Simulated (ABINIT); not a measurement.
**Input and output of a self-consistent single point for CaSiO3 (I4/mcm, 10 atoms in the cell) (ABINIT)**

Level of theory: PBEsol, norm-conserving pseudopotentials (PseudoDojo nc-sr-04 PBEsol standard) (plane waves; ABINIT).

Input:

```
# CaSiO3, PseudoDojo nc-sr-04 PBEsol standard
pp_dirpath "./"
pseudos "Ca.upf, Si.upf, O.upf"
acell 9.6662829432 9.6662829432 9.6662829432
rprim
        -0.4964227386    0.4964227386    0.7121298541
         0.4964227386   -0.4964227386    0.7121298541
         0.4964227386    0.4964227386   -0.7121298541
natom 10
ntypat 3
znucl 20 14 8
typat 1 1 2 2 3 3 3 3 3 3
xcart
         2.5392900000    0.0000000000    1.8213350000
         0.0000000000    2.5392900000    1.8213350000
         0.0000000000    0.0000000000    0.0000000000
         0.0000000000    0.0000000000    3.6426700000
         0.0000000000    0.0000000000    5.4640050000
         0.0000000000    0.0000000000    1.8213350000
        -1.1276479032    1.4116420968    3.6426700000
         3.6669379032    1.1276479032    0.0000000000
         1.1276479032    1.4116420968    0.0000000000
         1.4116420968    1.1276479032    3.6426700000
      Angstrom
ecut 1143 eV
occopt 3
tsmear 0.02 eV
nband 41
kptopt 1
ngkpt 4 4 4
nshiftk 1
shiftk 0.5 0.5 0.5
nstep 100
tolvrs 1.0e-11
prtwf 0
prtden 0
prtvol 1
```

Output, abridged:

```
 Symmetries : space group I4/m c m (#140); Bravais tI (body-center tetrag.)

 -outvars: echo values of preprocessed input variables --------
            acell      9.6662829432E+00  9.6662829432E+00  9.6662829432E+00 Bohr
             ecut      4.20044789E+01 Hartree
              ixc     -116133
         kptrlatt        4    0    0      0    4    0      0    0    4
          kptrlen      3.83885012E+01
            natom          10
            nband          41
            ngfft          60      60      60
             nkpt          11
            nstep         100
             nsym          16
           ntypat           3
           occopt           3
            rprim     -4.9642273860E-01  4.9642273860E-01  7.1212985410E-01
                       4.9642273860E-01 -4.9642273860E-01  7.1212985410E-01
                       4.9642273860E-01  4.9642273860E-01 -7.1212985410E-01
           shiftk      5.00000000E-01  5.00000000E-01  5.00000000E-01
          spgroup         140
           tolvrs      1.00000000E-11
           tsmear      7.34986508E-04 Hartree
            typat      1  1  2  2  3  3  3  3  3  3
             xred      2.5000000221E-01  7.5000000221E-01  5.0000000221E-01
                       7.5000000221E-01  2.5000000221E-01  5.0000000221E-01
                       2.2118442806E-09  2.2118442806E-09  2.2120553445E-09
                       5.0000000221E-01  5.0000000221E-01  2.2120553445E-09
                       7.5000000221E-01  7.5000000221E-01  2.2120553445E-09
                       2.5000000221E-01  2.5000000221E-01  2.2120553445E-09
                       7.7796000178E-01  2.7796000178E-01  5.5920001353E-02
                       2.2204000264E-01  7.2204000264E-01  9.4408000307E-01
                       2.7796000178E-01  2.2204000264E-01  5.0000000221E-01
                       7.2204000264E-01  7.7796000178E-01  5.0000000221E-01
            znucl       20.00000   14.00000    8.00000

== DATASET  1 ==================================================================

 Real(R)+Recip(G) space primitive vectors, cartesian coordinates (Bohr,Bohr^-1):
 R(1)= -4.7985627  4.7985627  6.8836487  G(1)=  0.0000000  0.1041979  0.0726359
 R(2)=  4.7985627 -4.7985627  6.8836487  G(2)=  0.1041979  0.0000000  0.0726359
 R(3)=  4.7985627  4.7985627 -6.8836487  G(3)=  0.1041979  0.1041979  0.0000000
 Unit cell volume ucvol=  6.3401718E+02 bohr^3
 Angles (23,13,12)=  1.20472778E+02  1.20472778E+02  8.91830572E+01 degrees

 getcut: wavevector=  0.0000  0.0000  0.0000  ngfft=  60  60  60
         ecut(hartree)=     42.004   => boxcut(ratio)=   2.12776

12 -116133 2 -1 1746                          pspcod,pspxc,lmax,lloc,mmax
     nproj     2     2     2

12 -116133 2 -1 1510                          pspcod,pspxc,lmax,lloc,mmax
     nproj     2     2     2

12 -116133 2 -1 936                           pspcod,pspxc,lmax,lloc,mmax
     nproj     2     2     1

   4.99359323E+03                                ecore*ucvol(ha*bohr**3)

_setup2: Arith. and geom. avg. npw (full set) are    8242.500    8242.489

--- !BeginCycle
solver: {iscf: 7, nstep: 100, nline: 4, wfoptalg: 0, }
tolerances: {tolvrs: 1.00E-11, }
...

     iter   Etot(hartree)      deltaE(h)  residm     vres2
 ETOT  1  -184.74286696861    -1.847E+02 9.809E-02 1.718E+03
 ETOT  2  -184.88558051145    -1.427E-01 3.169E-02 1.577E+03
 ETOT  3  -185.25349785359    -3.679E-01 7.494E-03 2.042E+01
 ETOT  4  -185.25709231841    -3.594E-03 4.776E-03 6.983E-01
 ETOT  5  -185.25716705577    -7.474E-05 6.082E-03 1.006E-01
 ETOT  6  -185.25717806547    -1.101E-05 5.171E-03 1.030E-02
   [... 2 lines left out ...]
 ETOT  9  -185.25717957230    -5.540E-09 1.261E-03 1.754E-07
 ETOT 10  -185.25717957232    -2.544E-11 1.117E-03 3.927E-08
 ETOT 11  -185.25717957233    -8.640E-12 8.459E-04 4.053E-10
 ETOT 12  -185.25717957233    -3.268E-12 4.885E-04 2.807E-11
 ETOT 13  -185.25717957234    -1.990E-13 5.447E-04 3.308E-12

 At SCF step   13       vres2   =  3.31E-12 < tolvrs=  1.00E-11 =>converged.

 Cartesian components of stress tensor (hartree/bohr^3)
  sigma(1 1)=  2.56534846E-04  sigma(3 2)=  0.00000000E+00
  sigma(2 2)=  2.56534846E-04  sigma(3 1)=  0.00000000E+00
  sigma(3 3)=  2.61162347E-04  sigma(2 1)=  0.00000000E+00

 ----iterations are completed or convergence reached----

 reduced coordinates (array xred) for   10 atoms
       0.250000002212      0.750000002212      0.500000002212
       0.750000002212      0.250000002212      0.500000002212
       0.000000002212      0.000000002212      0.000000002212
       0.500000002212      0.500000002212      0.000000002212
       0.750000002212      0.750000002212      0.000000002212
       0.250000002212      0.250000002212      0.000000002212
       0.777960001783      0.277960001783      0.055920001353
       0.222040002641      0.722040002641      0.944080003071
       0.277960001783      0.222040002641      0.500000002212
       0.722040002641      0.777960001783      0.500000002212
 cartesian forces (eV/Angstrom) at end:
    1     -0.00000000000000     0.00000000000000    -0.00000000000000
    2      0.00000000000000     0.00000000000000    -0.00000000000000
    3     -0.00000000000000     0.00000000000000    -0.00000000000000
    4     -0.00000000000000     0.00000000000000    -0.00000000000000
    5      0.00000000000000     0.00000000000000    -0.00000000000000
    6      0.00000000000000     0.00000000000000    -0.00000000000000
    7     -0.00468729226203    -0.00468729226203     0.00000000000000
    8      0.00468729226203     0.00468729226203    -0.00000000000000
    9      0.00468729226203    -0.00468729226203    -0.00000000000000
   10     -0.00468729226203     0.00468729226203    -0.00000000000000
 frms,max,avg= 2.4205073E-03 4.6872923E-03   0.000E+00  0.000E+00  0.000E+00 e/A
 length scales=  9.666282943200  9.666282943200  9.666282943200 bohr
              =  5.115176625324  5.115176625324  5.115176625324 angstroms
 Fermi (or HOMO) energy (hartree) =   0.37722   Average Vxc (hartree)=  -0.44689
 Eigenvalues (hartree) for nkpt=  11  k points:
 kpt#   1, nband= 41, wtk=  0.12500, kpt=  0.1250  0.1250  0.1250 (reduced coord)
  -1.13780   -1.13656   -0.48828   -0.46613   -0.46141   -0.45030   -0.44682   -0.44424
  -0.42277   -0.39786   -0.38060   -0.37807   -0.36180   -0.35370   -0.10647   -0.01462
   0.00897    0.03720    0.08277    0.09726    0.11016    0.11482    0.14348    0.15144
   0.17836    0.18863    0.19808    0.20827    0.21582    0.22583    0.22634    0.24998
   0.45519    0.48360    0.50294    0.51537    0.52195    0.53060    0.53596    0.53772
   0.54210
      occupation numbers for kpt#   1
   2.00000    2.00000    2.00000    2.00000    2.00000    2.00000    2.00000    2.00000
   2.00000    2.00000    2.00000    2.00000    2.00000    2.00000    2.00000    2.00000
   2.00000    2.00000    2.00000    2.00000    2.00000    2.00000    2.00000    2.00000
   2.00000    2.00000    2.00000    2.00000    2.00000    2.00000    2.00000    2.00000
   0.00000    0.00000    0.00000    0.00000    0.00000    0.00000    0.00000    0.00000
   0.00000
 prteigrs : prtvol=0 or 1, do not print more k-points.

--- !EnergyTerms
comment             : Components of total free energy in Hartree
kinetic             :  9.76937994084826E+01
hartree             :  3.20357393022631E+01
xc                  : -4.30698576808972E+01
Ewald energy        : -1.53830508460142E+02
psp_core            :  7.87611659753459E+00
local_psp           : -1.17245449170570E+02
non_local_psp       : -8.71701956900672E+00
internal            : -1.85257179572335E+02
'-kT*entropy'       :  2.00702867765243E-15
total_energy        : -1.85257179572335E+02
total_energy_eV     : -5.04110422616376E+03
band_energy         : -1.01137398561130E+01
...

-Cartesian components of stress tensor (GPa)         [Pressure= -7.5929E+00 GPa]
- sigma(1 1)=  7.54751448E+00  sigma(3 2)=  0.00000000E+00
- sigma(2 2)=  7.54751448E+00  sigma(3 1)=  0.00000000E+00
- sigma(3 3)=  7.68366023E+00  sigma(2 1)=  0.00000000E+00

 Calculation completed.
```

The run converged in 13 iterations.

The starting cell comes from a database of computed structures (which also holds hypothetical and non-ambient phases and stackings), without a prior relaxation at this level. With a pressure of about -8 GPa the cell is away from its equilibrium volume at this level.

Cost on one core of a shared machine: roughly 3 min.
